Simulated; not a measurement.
Subject: the energy of the reaction as written. Reaction: 2 cell B + 4 cell C → cell A. A negative value means that the right-hand side lies lower.

Cell A: a sheet of composition Sn8O12 built on SnO (P4/nmm) (001), with 16 atoms on that crystal's sites, 20 atoms, square cell of 7.67 Å (58.9 Å²), symmetry P4mm, 4.1 Å thick under 16 Å of vacuum, in-plane vectors held at the crystal's; planes from bottom to top: Sn4 | O8 | Sn4 | O4, its two faces unlike (dipole correction applied); spin state with PBE: run without spin, k-point mesh 4×4×1.
```xyz
20
Lattice="7.6735 0.0000 0.0000 0.0000 7.6735 0.0000 0.0000 0.0000 20.1759" Properties=species:S:1:pos:R:3 pbc="T T T"
O      0.0000     0.0000     9.1702
O      1.9184     1.9184     9.1702
Sn     0.0000     1.9184    10.3075
Sn     1.9184     0.0000     8.0001
O      0.0000     3.8367     9.1702
O      1.9184     5.7551     9.1702
Sn     0.0000     5.7551    10.3075
Sn     1.9184     3.8367     8.0001
O      3.8367     0.0000     9.1702
O      5.7551     1.9184     9.1702
Sn     3.8367     1.9184    10.3075
Sn     5.7551     0.0000     8.0001
O      3.8367     3.8367     9.1702
O      5.7551     5.7551     9.1702
Sn     3.8367     5.7551    10.3075
Sn     5.7551     3.8367     8.0001
O      0.0000     1.9184    12.1371
O      0.0000     5.7551    12.1371
O      3.8367     1.9184    12.1371
O      3.8367     5.7551    12.1371
```

Cell B: a layer of SnO (P4/nmm), 4 atoms, square cell of 3.84 Å (14.7 Å²), symmetry P4/nmm, 2.4 Å thick under 16 Å of vacuum, in-plane vectors held at the crystal's; planes from bottom to top: Sn | O2 | Sn; all atoms within 0.5 Å of the crystal's sites, so no reconstruction; spin state with PBE: run without spin, k-point mesh 8×8×1.
```
CELL_PARAMETERS angstrom
      3.83675     0.00000     0.00000
      0.00000     3.83675     0.00000
      0.00000     0.00000    18.30462
ATOMIC_POSITIONS crystal
  O  0.00000 0.00000 0.50000
  O  0.50000 0.50000 0.50000
  Sn 0.00000 0.50000 0.56427
  Sn 0.50000 0.00000 0.43573
```

Cell C: a sheet of composition SnO2, 3 atoms, hexagonal cell of 3.22 Å (9.0 Å²), symmetry P-3m1, 2.0 Å thick under 16 Å of vacuum, in-plane vectors relaxed; planes from bottom to top: O | Sn | O; a model cell; spin state with PBE: run without spin, k-point mesh 12×12×1.
```yaml
crystal:
  lattice:
    - [3.21562, 0.00000, 0.00000]
    - [-1.60781, 2.78481, 0.00000]
    - [0.00000, 0.00000, 18.00000]
  atoms:
    - { symbol: O, position: [0.33333, 0.66667, 0.44358] }
    - { symbol: Sn, position: [0.00000, 0.00000, 0.50000] }
    - { symbol: O, position: [0.66667, 0.33333, 0.55642] }
```

Plane-wave PAW calculations with the program, its default PAW set, cutoff 420 eV, 500 eV for r2SCAN. The structures are at rest with PBE+D3(BJ), within the held lattices; other levels are single points on them. HSE06 runs on coarser k-point meshes, mended by the PBE difference between the two meshes. Neutral cells; Fermi-Dirac smearing of at most 0.05 eV in the solids, energies taken to zero width. The lattices are those relaxed with PBE+D3(BJ) or held as stated, so at other levels the solids can be strained, which adds to the spread. Larger cells are relaxed from a start prepared with the learned potential CHGNet till forces fall under 0.03 eV/Å, which some starts already meet. A dispersion term (D3(BJ), or D4 for r2SCAN) was computed beside these levels and is taken off wherever the name lacks it. Static lattices, no vibrational contributions. The structures are the rest points that the relaxations reached, not proven lowest. The runs are scalar-relativistic, without spin-orbit coupling. The cells' k-point meshes differ in density, so the last digit is unsettled. Cell A has symmetry P4mm and got no random move, so less symmetric positions, which may lie lower, weren't tried. Cell C has symmetry P-3m1 and got no random move, so less symmetric positions, which may lie lower, weren't tried.

### Question
What is the computed value (PBE+D3(BJ))?

### Answer
9.14 eV, for 2 cell B + 4 cell C → cell A.

### Question
What do the other levels give, and how wide is the spread?

### Answer
```tsv
Method	value (eV)	less PBE+D3(BJ)
PBE	9.17	0.03
r2SCAN	10.64	1.50
r2SCAN+D4	10.62	1.48
HSE06	10.76	1.62
```

The levels span 1.62 eV, from PBE+D3(BJ) (9.14) to HSE06 (10.76).
